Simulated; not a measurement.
Consider a (10-10) superlattice of 1 layers of SiC and 7 of MgO (both in the wurtzite type), in-plane lattice that of SiC; the cell holds Si2C2Mg14O14 (SiC and MgO held in this type, which need not be the stable form).

Method: PBE (plane waves to 420 eV, PAW). Scalar-relativistic, without spin–orbit coupling; PBE gaps are too small against experiment. Its k-point mesh 8×5×1, Fermi–Dirac width 0.01 eV.

Task: Predict its period and gap.

Result: period: 23.39 Å
in-plane lattice vector: 3.092 Å
PBE gap of the superlattice over the mesh and listed points off it: 0.93 eV
